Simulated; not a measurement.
```
CELL_PARAMETERS angstrom
      3.86904     0.00000     0.00000
      0.00000     3.86904     0.00000
      0.00000     0.00000    46.62645
ATOMIC_POSITIONS crystal
  Si 0.00000 0.00000 0.99999
  Si 0.50000 0.00000 0.02918
  Si 0.50000 0.50000 0.05850
  Si 0.00000 0.50000 0.08780
  Si 0.00000 0.00000 0.11710
  Si 0.50000 0.00000 0.14640
  Si 0.50000 0.50000 0.17572
  Si 0.00000 0.50000 0.20491
  Ge 0.00000 0.00000 0.23539
  Ge 0.50000 0.00000 0.26736
  Ge 0.50000 0.50000 0.29922
  Ge 0.00000 0.50000 0.33113
  Ge 0.00000 0.00000 0.36305
  Ge 0.50000 0.00000 0.39497
  Ge 0.50000 0.50000 0.42689
  Ge 0.00000 0.50000 0.45881
  Ge 0.00000 0.00000 0.49073
  Ge 0.50000 0.00000 0.52265
  Ge 0.50000 0.50000 0.55457
  Ge 0.00000 0.50000 0.58649
  Ge 0.00000 0.00000 0.61841
  Ge 0.50000 0.00000 0.65033
  Ge 0.50000 0.50000 0.68225
  Ge 0.00000 0.50000 0.71417
  Ge 0.00000 0.00000 0.74609
  Ge 0.50000 0.00000 0.77801
  Ge 0.50000 0.50000 0.80993
  Ge 0.00000 0.50000 0.84185
  Ge 0.00000 0.00000 0.87377
  Ge 0.50000 0.00000 0.90568
  Ge 0.50000 0.50000 0.93754
  Ge 0.00000 0.50000 0.96951
```

Values marked by level come from PBE (plane waves to 420 eV, PAW); r2SCAN (plane waves to 500 eV, PAW). Geometries and values that name no level are of the first. Scalar-relativistic, without spin–orbit coupling; PBE gaps are too small against experiment. Its k-point mesh 8×8×1, Fermi–Dirac width 0.01 eV.

Q: This cell holds two materials in layers. Name them, and give its gap.

A: A (001) superlattice of 4 double layers of Si and 12 of Ge (both in the diamond type), in-plane lattice that of Si; the cell holds Si8Ge24.
strain of bulk Ge held on this lattice, in plane and along the normal: -5.03 %, then +3.50 %
PBE gap of the superlattice over the mesh and listed points off it: under 0.05 eV
r2SCAN gap of the superlattice over the mesh and listed points off it: 0.17 eV
